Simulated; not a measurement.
Functionals compared on NH3 on the 1x1 (101) surface of anatase TiO2 (cut with top plane O), one in a 2x1 cell, started at the site 'top O', in the program (plane waves, PAW). The structure was relaxed with PBE; the other rows are single points on it, each with its references at the same level. Cutoff 420 eV (500 eV for r2SCAN). HSE06 used the coarser mesh 2x3x1.

Host crystal: anatase TiO2, with a band gap (PBE, scalar-relativistic without spin-orbit coupling).

Set-up: 40 atoms, 9.4 Å thick at the start under the adsorbate (thin: gaps and levels are the slab's own); mesh 3x4x1; 0.01 eV smearing; dipole correction on; 14 atoms held, the rest relaxed; no symmetry held; no spin, no spin-orbit, no U, no dispersion correction. At the end it is bonded to Ti. In PBE it is, or lies within 0.03 eV of, the lowest of the starts that converged. These notes are the PBE run's. Adsorption energies are against NH3(g). A negative adsorption energy means that the adsorbate is more stable on the surface than in its reference.

A dash marks a value that is undefined for that row or was read on another mesh.

```csv
functional,adsorption energy (eV),gap of the slab on its k-mesh (eV),highest filled level below the top vacuum level (eV),rough cost of the single point
PBE,-0.79,2.51,5.53,–
RPBE,-0.54,2.55,5.42,very roughly 90 core-seconds
r2SCAN,-1.01,2.87,5.83,roughly 3.0 core-minutes
HSE06,-0.88,–,–,about 50 core-minutes (a rough figure)
```

The program is a code for electronic structure.
